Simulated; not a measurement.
Structure of amorphous Si33N44 on rock-salt TiN (001) (periodic cell): The frame is taken from a snapshot of dynamics held at 1440 K (mean kinetic temperature of the stretch 1416 K), run with the CHGNet potential and a short-range wall. N atoms were pushed apart under 1.9 Å during the dynamics, to hinder bonds among them. The film was packed at a set density and make-up, and crystal atoms are held in the hot stages. The stretch lasted under a few ps.

```
CELL_PARAMETERS angstrom
      9.00904     0.00000     0.00000
      0.00000     9.00904     0.00000
      0.00000     0.00000    20.08333
ATOMIC_POSITIONS crystal
  N  0.14892 0.16557 0.00924
  N  0.16722 0.49697 0.00367
  N  0.15589 0.84534 0.00209
  N  0.50636 0.15506 0.01938
  N  0.50918 0.50155 0.99732
  N  0.50614 0.84773 0.97755
  N  0.82375 0.17976 0.99704
  N  0.83213 0.50610 0.00044
  N  0.85122 0.82656 0.01348
  N  0.00634 0.00755 0.09668
  N  0.00226 0.34531 0.10691
  N  0.00748 0.66497 0.11880
  N  0.34030 0.01798 0.11290
  N  0.33040 0.32066 0.09885
  N  0.32514 0.68615 0.10423
  N  0.68005 0.02386 0.12541
  N  0.66701 0.31503 0.11181
  N  0.68645 0.67252 0.11324
  N  0.13244 0.19266 0.21821
  N  0.16949 0.52672 0.21798
  N  0.16994 0.83365 0.22638
  N  0.48959 0.16739 0.22930
  N  0.49902 0.49389 0.22435
  N  0.49407 0.86768 0.22104
  N  0.83033 0.16104 0.22935
  N  0.85508 0.50944 0.20326
  N  0.84242 0.84703 0.22327
  N  0.00706 0.01662 0.33080
  N  0.02185 0.36168 0.32662
  N  0.01552 0.68962 0.32662
  N  0.31017 0.04755 0.33261
  N  0.33031 0.34764 0.32792
  N  0.34406 0.71769 0.32946
  N  0.67168 0.03274 0.31859
  N  0.67390 0.36022 0.33207
  N  0.65648 0.68044 0.32813
  Ti 0.99518 0.03218 0.00070
  Ti 0.01492 0.35559 0.00275
  Ti 0.01930 0.68217 0.01525
  Ti 0.30107 0.01198 0.99087
  Ti 0.34578 0.32233 0.99784
  Ti 0.32808 0.71356 0.99397
  Ti 0.66478 0.01108 0.00848
  Ti 0.64058 0.31969 0.00225
  Ti 0.67807 0.68961 0.00643
  Ti 0.14064 0.17174 0.10680
  Ti 0.18010 0.51353 0.10856
  Ti 0.17366 0.85566 0.11042
  Ti 0.49426 0.18805 0.11537
  Ti 0.52325 0.48495 0.10937
  Ti 0.49338 0.83983 0.12511
  Ti 0.83671 0.17383 0.10110
  Ti 0.82103 0.48816 0.10846
  Ti 0.86622 0.83416 0.12179
  Ti 0.00511 0.99249 0.21472
  Ti 0.99858 0.35159 0.21573
  Ti 0.98818 0.66091 0.23502
  Ti 0.29961 0.04856 0.20574
  Ti 0.32867 0.38316 0.22325
  Ti 0.32199 0.70401 0.21793
  Ti 0.68806 0.01368 0.21872
  Ti 0.64128 0.32865 0.21806
  Ti 0.63948 0.68744 0.22312
  Ti 0.15260 0.19808 0.34828
  Ti 0.15884 0.53975 0.32784
  Ti 0.18539 0.89357 0.34238
  Ti 0.49723 0.18598 0.34582
  Ti 0.48191 0.55171 0.33382
  Ti 0.51283 0.86022 0.33847
  Ti 0.80745 0.18808 0.35683
  Ti 0.80765 0.51313 0.33456
  Ti 0.84596 0.86140 0.32278
  Si 0.34290 0.51850 0.48088
  Si 0.71014 0.61514 0.67027
  Si 0.31385 0.70098 0.82147
  Si 0.07788 0.02608 0.62162
  Si 0.79251 0.48611 0.51937
  Si 0.71438 0.70378 0.81815
  Si 0.31720 0.30037 0.78232
  Si 0.64075 0.29058 0.70288
  Si 0.99546 0.00922 0.47100
  Si 0.22807 0.80514 0.52054
  Si 0.53512 0.70606 0.48497
  Si 0.19686 0.48074 0.89835
  Si 0.01916 0.62460 0.45206
  Si 0.94735 0.31554 0.64763
  Si 0.42038 0.36661 0.62849
  Si 0.16751 0.01260 0.85261
  Si 0.99601 0.27407 0.81327
  Si 0.51439 0.79536 0.73750
  Si 0.51664 0.99048 0.64841
  Si 0.65870 0.18580 0.58335
  Si 0.48211 0.92986 0.89348
  Si 0.19903 0.84178 0.70995
  Si 0.78984 0.82345 0.57211
  Si 0.01360 0.63990 0.61249
  Si 0.82483 0.48964 0.91238
  Si 0.23817 0.14864 0.53462
  Si 0.50159 0.48199 0.90482
  Si 0.65975 0.19996 0.83433
  Si 0.84171 0.92885 0.72004
  Si 0.83398 0.98571 0.85476
  Si 0.52691 0.32934 0.48128
  Si 0.63649 0.01933 0.46521
  Si 0.15420 0.48166 0.71607
  N  0.33608 0.02991 0.89305
  N  0.68689 0.69226 0.53076
  N  0.36531 0.67603 0.52608
  N  0.94390 0.95789 0.55324
  N  0.85743 0.14249 0.80455
  N  0.86748 0.50368 0.60755
  N  0.86746 0.52072 0.44761
  N  0.64705 0.98653 0.56507
  N  0.84059 0.82207 0.79436
  N  0.48943 0.17988 0.62760
  N  0.25865 0.48950 0.79732
  N  0.30680 0.63413 0.90547
  N  0.04315 0.69322 0.53462
  N  0.99584 0.38512 0.72122
  N  0.82942 0.76421 0.65541
  N  0.50511 0.16284 0.44376
  N  0.26919 0.97704 0.57183
  N  0.09098 0.21688 0.60051
  N  0.36325 0.33284 0.54091
  N  0.32612 0.34705 0.90349
  N  0.70483 0.65183 0.89929
  N  0.02676 0.97180 0.70130
  N  0.30005 0.33440 0.69417
  N  0.48172 0.80303 0.82340
  N  0.14875 0.14216 0.46400
  N  0.12129 0.67491 0.69030
  N  0.81524 0.03403 0.43194
  N  0.16672 0.17911 0.81467
  N  0.61391 0.64207 0.74652
  N  0.58364 0.46744 0.65501
  N  0.65381 0.02918 0.89166
  N  0.00532 0.98239 0.89289
  N  0.65633 0.99384 0.71060
  N  0.67009 0.35566 0.88301
  N  0.51940 0.54786 0.44135
  N  0.01697 0.42230 0.87138
  N  0.09177 0.85136 0.43735
  N  0.52166 0.22396 0.77155
  N  0.18824 0.83871 0.80219
  N  0.76811 0.22798 0.64783
  N  0.17189 0.49916 0.43803
  N  0.68406 0.31714 0.52368
  N  0.37601 0.84951 0.67657
  N  0.52022 0.86269 0.43338
```

All values below come from PBE, scalar-relativistic without spin-orbit coupling (plane waves to 420 eV, PAW). Sampling: a 2×2×1 Γ-centred mesh; Fermi-Dirac width 0.1 eV; no spin polarisation.

### Question
What static pressure (without the ions' kinetic part) does the frame have on this sampling and cutoff?

### Answer
-1.73 GPa

### Question
Predict the force on each atom.

### Answer

```json
[
 {"atom": "N1", "Fx": "2.07", "Fy": "2.48", "Fz": "-2.42"},
 {"atom": "N2", "Fx": "0.99", "Fy": "1.73", "Fz": "-1.70"},
 {"atom": "N3", "Fx": "0.78", "Fy": "0.66", "Fz": "0.24"},
 {"atom": "N4", "Fx": "-1.74", "Fy": "0.29", "Fz": "-3.05"},
 {"atom": "N5", "Fx": "-0.39", "Fy": "0.43", "Fz": "-1.14"},
 {"atom": "N6", "Fx": "-0.45", "Fy": "0.19", "Fz": "-1.20"},
 {"atom": "N7", "Fx": "0.64", "Fy": "-0.55", "Fz": "0.36"},
 {"atom": "N8", "Fx": "0.48", "Fy": "0.00", "Fz": "-1.34"},
 {"atom": "N9", "Fx": "-1.63", "Fy": "0.76", "Fz": "-0.32"},
 {"atom": "N10", "Fx": "-1.57", "Fy": "-0.43", "Fz": "3.30"},
 {"atom": "N11", "Fx": "-0.41", "Fy": "0.02", "Fz": "-0.20"},
 {"atom": "N12", "Fx": "0.54", "Fy": "0.80", "Fz": "-1.57"},
 {"atom": "N13", "Fx": "-1.15", "Fy": "-0.96", "Fz": "-1.21"},
 {"atom": "N14", "Fx": "-0.42", "Fy": "2.96", "Fz": "2.23"},
 {"atom": "N15", "Fx": "1.72", "Fy": "-0.24", "Fz": "0.46"},
 {"atom": "N16", "Fx": "-1.03", "Fy": "-2.12", "Fz": "-3.58"},
 {"atom": "N17", "Fx": "0.81", "Fy": "2.35", "Fz": "-0.19"},
 {"atom": "N18", "Fx": "-2.20", "Fy": "0.27", "Fz": "-0.24"},
 {"atom": "N19", "Fx": "3.08", "Fy": "-1.42", "Fz": "-0.59"},
 {"atom": "N20", "Fx": "-0.76", "Fy": "-0.44", "Fz": "0.79"},
 {"atom": "N21", "Fx": "-1.78", "Fy": "3.39", "Fz": "-0.94"},
 {"atom": "N22", "Fx": "-0.34", "Fy": "1.97", "Fz": "-1.48"},
 {"atom": "N23", "Fx": "0.97", "Fy": "3.58", "Fz": "-0.26"},
 {"atom": "N24", "Fx": "0.09", "Fy": "-1.24", "Fz": "0.39"},
 {"atom": "N25", "Fx": "1.07", "Fy": "2.86", "Fz": "-0.91"},
 {"atom": "N26", "Fx": "-2.96", "Fy": "0.34", "Fz": "2.96"},
 {"atom": "N27", "Fx": "-1.26", "Fy": "-1.56", "Fz": "0.36"},
 {"atom": "N28", "Fx": "-0.51", "Fy": "1.12", "Fz": "-0.70"},
 {"atom": "N29", "Fx": "-2.57", "Fy": "0.01", "Fz": "-0.12"},
 {"atom": "N30", "Fx": "-2.26", "Fy": "0.82", "Fz": "2.65"},
 {"atom": "N31", "Fx": "2.50", "Fy": "-0.21", "Fz": "0.06"},
 {"atom": "N32", "Fx": "0.29", "Fy": "1.09", "Fz": "-0.08"},
 {"atom": "N33", "Fx": "-1.14", "Fy": "-0.97", "Fz": "0.32"},
 {"atom": "N34", "Fx": "-1.01", "Fy": "-0.68", "Fz": "2.50"},
 {"atom": "N35", "Fx": "-1.55", "Fy": "-1.57", "Fz": "0.35"},
 {"atom": "N36", "Fx": "1.12", "Fy": "1.05", "Fz": "0.17"},
 {"atom": "Ti37", "Fx": "-2.01", "Fy": "-3.22", "Fz": "-2.44"},
 {"atom": "Ti38", "Fx": "-1.85", "Fy": "-2.72", "Fz": "1.85"},
 {"atom": "Ti39", "Fx": "-1.64", "Fy": "0.33", "Fz": "0.16"},
 {"atom": "Ti40", "Fx": "2.15", "Fy": "0.10", "Fz": "2.40"},
 {"atom": "Ti41", "Fx": "-0.92", "Fy": "-0.45", "Fz": "1.73"},
 {"atom": "Ti42", "Fx": "0.53", "Fy": "-2.04", "Fz": "2.41"},
 {"atom": "Ti43", "Fx": "0.94", "Fy": "-0.36", "Fz": "0.77"},
 {"atom": "Ti44", "Fx": "3.43", "Fy": "-0.27", "Fz": "1.46"},
 {"atom": "Ti45", "Fx": "0.50", "Fy": "0.25", "Fz": "0.85"},
 {"atom": "Ti46", "Fx": "2.58", "Fy": "1.32", "Fz": "1.23"},
 {"atom": "Ti47", "Fx": "-0.22", "Fy": "-0.05", "Fz": "0.38"},
 {"atom": "Ti48", "Fx": "-0.10", "Fy": "-0.95", "Fz": "0.44"},
 {"atom": "Ti49", "Fx": "-0.13", "Fy": "-2.13", "Fz": "1.00"},
 {"atom": "Ti50", "Fx": "-2.14", "Fy": "2.44", "Fz": "-0.04"},
 {"atom": "Ti51", "Fx": "0.98", "Fy": "0.38", "Fz": "-1.89"},
 {"atom": "Ti52", "Fx": "-0.67", "Fy": "-0.18", "Fz": "1.54"},
 {"atom": "Ti53", "Fx": "0.58", "Fy": "0.76", "Fz": "-0.45"},
 {"atom": "Ti54", "Fx": "-2.27", "Fy": "-0.17", "Fz": "-1.58"},
 {"atom": "Ti55", "Fx": "0.65", "Fy": "2.37", "Fz": "1.07"},
 {"atom": "Ti56", "Fx": "-0.32", "Fy": "-1.42", "Fz": "0.96"},
 {"atom": "Ti57", "Fx": "0.91", "Fy": "1.80", "Fz": "-4.18"},
 {"atom": "Ti58", "Fx": "2.21", "Fy": "-1.57", "Fz": "3.92"},
 {"atom": "Ti59", "Fx": "-0.82", "Fy": "-4.47", "Fz": "0.55"},
 {"atom": "Ti60", "Fx": "1.60", "Fy": "-1.80", "Fz": "0.42"},
 {"atom": "Ti61", "Fx": "-1.42", "Fy": "-0.24", "Fz": "1.00"},
 {"atom": "Ti62", "Fx": "2.41", "Fy": "-0.19", "Fz": "0.46"},
 {"atom": "Ti63", "Fx": "2.49", "Fy": "-1.16", "Fz": "-0.99"},
 {"atom": "Ti64", "Fx": "0.26", "Fy": "0.80", "Fz": "0.52"},
 {"atom": "Ti65", "Fx": "1.84", "Fy": "-2.59", "Fz": "0.74"},
 {"atom": "Ti66", "Fx": "-1.41", "Fy": "-3.08", "Fz": "-0.83"},
 {"atom": "Ti67", "Fx": "-0.83", "Fy": "0.86", "Fz": "-3.20"},
 {"atom": "Ti68", "Fx": "0.45", "Fy": "-1.89", "Fz": "-1.06"},
 {"atom": "Ti69", "Fx": "-0.07", "Fy": "0.25", "Fz": "-2.44"},
 {"atom": "Ti70", "Fx": "1.52", "Fy": "-1.52", "Fz": "-2.93"},
 {"atom": "Ti71", "Fx": "2.04", "Fy": "0.97", "Fz": "0.19"},
 {"atom": "Ti72", "Fx": "-0.37", "Fy": "-0.10", "Fz": "0.60"},
 {"atom": "Si73", "Fx": "-5.12", "Fy": "-1.26", "Fz": "-1.39"},
 {"atom": "Si74", "Fx": "-1.44", "Fy": "-3.43", "Fz": "-0.06"},
 {"atom": "Si75", "Fx": "-0.50", "Fy": "-1.57", "Fz": "1.68"},
 {"atom": "Si76", "Fx": "-1.40", "Fy": "0.22", "Fz": "-2.39"},
 {"atom": "Si77", "Fx": "-1.62", "Fy": "0.98", "Fz": "2.97"},
 {"atom": "Si78", "Fx": "-3.08", "Fy": "-1.32", "Fz": "0.56"},
 {"atom": "Si79", "Fx": "2.03", "Fy": "-0.82", "Fz": "0.16"},
 {"atom": "Si80", "Fx": "-1.43", "Fy": "1.96", "Fz": "1.91"},
 {"atom": "Si81", "Fx": "0.22", "Fy": "0.11", "Fz": "-0.17"},
 {"atom": "Si82", "Fx": "-3.03", "Fy": "1.83", "Fz": "-0.58"},
 {"atom": "Si83", "Fx": "-0.06", "Fy": "3.28", "Fz": "-0.89"},
 {"atom": "Si84", "Fx": "-0.53", "Fy": "-0.24", "Fz": "-0.76"},
 {"atom": "Si85", "Fx": "3.81", "Fy": "0.74", "Fz": "-0.52"},
 {"atom": "Si86", "Fx": "-0.76", "Fy": "-0.35", "Fz": "-2.85"},
 {"atom": "Si87", "Fx": "-0.29", "Fy": "-0.07", "Fz": "1.33"},
 {"atom": "Si88", "Fx": "0.53", "Fy": "-2.16", "Fz": "-0.38"},
 {"atom": "Si89", "Fx": "1.49", "Fy": "0.24", "Fz": "-1.99"},
 {"atom": "Si90", "Fx": "-0.96", "Fy": "2.68", "Fz": "-0.45"},
 {"atom": "Si91", "Fx": "-0.34", "Fy": "-0.37", "Fz": "-0.67"},
 {"atom": "Si92", "Fx": "1.12", "Fy": "-1.69", "Fz": "0.52"},
 {"atom": "Si93", "Fx": "3.45", "Fy": "-2.40", "Fz": "-0.04"},
 {"atom": "Si94", "Fx": "-2.48", "Fy": "0.88", "Fz": "3.10"},
 {"atom": "Si95", "Fx": "0.45", "Fy": "4.00", "Fz": "-0.53"},
 {"atom": "Si96", "Fx": "-0.67", "Fy": "-0.28", "Fz": "2.74"},
 {"atom": "Si97", "Fx": "-1.01", "Fy": "-0.25", "Fz": "-0.80"},
 {"atom": "Si98", "Fx": "-0.88", "Fy": "3.21", "Fz": "0.52"},
 {"atom": "Si99", "Fx": "-0.65", "Fy": "-0.42", "Fz": "-0.08"},
 {"atom": "Si100", "Fx": "0.07", "Fy": "0.10", "Fz": "-0.39"},
 {"atom": "Si101", "Fx": "-0.80", "Fy": "-1.76", "Fz": "-0.62"},
 {"atom": "Si102", "Fx": "2.71", "Fy": "-1.48", "Fz": "0.84"},
 {"atom": "Si103", "Fx": "-1.46", "Fy": "-0.37", "Fz": "-1.19"},
 {"atom": "Si104", "Fx": "-1.76", "Fy": "-1.65", "Fz": "-0.95"},
 {"atom": "Si105", "Fx": "3.31", "Fy": "0.99", "Fz": "0.86"},
 {"atom": "N106", "Fx": "-2.54", "Fy": "0.60", "Fz": "0.78"},
 {"atom": "N107", "Fx": "2.69", "Fy": "-1.39", "Fz": "1.67"},
 {"atom": "N108", "Fx": "-0.28", "Fy": "1.27", "Fz": "0.92"},
 {"atom": "N109", "Fx": "-0.14", "Fy": "0.03", "Fz": "1.81"},
 {"atom": "N110", "Fx": "-3.23", "Fy": "1.34", "Fz": "0.50"},
 {"atom": "N111", "Fx": "1.51", "Fy": "-1.39", "Fz": "-0.57"},
 {"atom": "N112", "Fx": "-0.59", "Fy": "-0.32", "Fz": "-1.63"},
 {"atom": "N113", "Fx": "-0.36", "Fy": "-0.02", "Fz": "-0.54"},
 {"atom": "N114", "Fx": "0.52", "Fy": "3.56", "Fz": "0.64"},
 {"atom": "N115", "Fx": "1.67", "Fy": "0.13", "Fz": "0.45"},
 {"atom": "N116", "Fx": "-1.50", "Fy": "1.64", "Fz": "-0.89"},
 {"atom": "N117", "Fx": "-0.41", "Fy": "1.99", "Fz": "-2.25"},
 {"atom": "N118", "Fx": "2.55", "Fy": "-0.08", "Fz": "1.51"},
 {"atom": "N119", "Fx": "-0.74", "Fy": "-1.03", "Fz": "3.02"},
 {"atom": "N120", "Fx": "0.48", "Fy": "0.93", "Fz": "-1.50"},
 {"atom": "N121", "Fx": "1.09", "Fy": "-0.54", "Fz": "0.91"},
 {"atom": "N122", "Fx": "-1.67", "Fy": "-1.01", "Fz": "-0.36"},
 {"atom": "N123", "Fx": "-0.85", "Fy": "-1.12", "Fz": "0.88"},
 {"atom": "N124", "Fx": "0.34", "Fy": "1.70", "Fz": "-1.68"},
 {"atom": "N125", "Fx": "2.59", "Fy": "-0.53", "Fz": "-0.69"},
 {"atom": "N126", "Fx": "1.65", "Fy": "-1.53", "Fz": "-0.95"},
 {"atom": "N127", "Fx": "1.03", "Fy": "0.20", "Fz": "-1.55"},
 {"atom": "N128", "Fx": "-1.62", "Fy": "2.33", "Fz": "-0.05"},
 {"atom": "N129", "Fx": "1.48", "Fy": "1.02", "Fz": "0.89"},
 {"atom": "N130", "Fx": "-2.71", "Fy": "-0.66", "Fz": "-2.42"},
 {"atom": "N131", "Fx": "-1.02", "Fy": "-3.75", "Fz": "-2.64"},
 {"atom": "N132", "Fx": "0.46", "Fy": "0.26", "Fz": "1.73"},
 {"atom": "N133", "Fx": "-0.26", "Fy": "2.57", "Fz": "-2.37"},
 {"atom": "N134", "Fx": "2.99", "Fy": "-0.89", "Fz": "0.22"},
 {"atom": "N135", "Fx": "-1.90", "Fy": "-2.33", "Fz": "-0.99"},
 {"atom": "N136", "Fx": "1.08", "Fy": "0.56", "Fz": "-2.29"},
 {"atom": "N137", "Fx": "-1.16", "Fy": "0.25", "Fz": "1.17"},
 {"atom": "N138", "Fx": "-1.14", "Fy": "-2.88", "Fz": "-0.30"},
 {"atom": "N139", "Fx": "0.78", "Fy": "1.59", "Fz": "2.29"},
 {"atom": "N140", "Fx": "-1.29", "Fy": "-4.79", "Fz": "-0.35"},
 {"atom": "N141", "Fx": "-3.19", "Fy": "0.23", "Fz": "1.73"},
 {"atom": "N142", "Fx": "1.49", "Fy": "-1.84", "Fz": "1.42"},
 {"atom": "N143", "Fx": "-0.65", "Fy": "1.02", "Fz": "1.03"},
 {"atom": "N144", "Fx": "0.51", "Fy": "0.47", "Fz": "-1.86"},
 {"atom": "N145", "Fx": "4.19", "Fy": "-0.31", "Fz": "-0.03"},
 {"atom": "N146", "Fx": "0.95", "Fy": "2.18", "Fz": "0.35"},
 {"atom": "N147", "Fx": "1.95", "Fy": "2.06", "Fz": "-0.08"},
 {"atom": "N148", "Fx": "3.64", "Fy": "1.64", "Fz": "0.82"},
 {"atom": "N149", "Fx": "1.85", "Fy": "0.70", "Fz": "3.26"}
]
```
(forces in eV/Å)
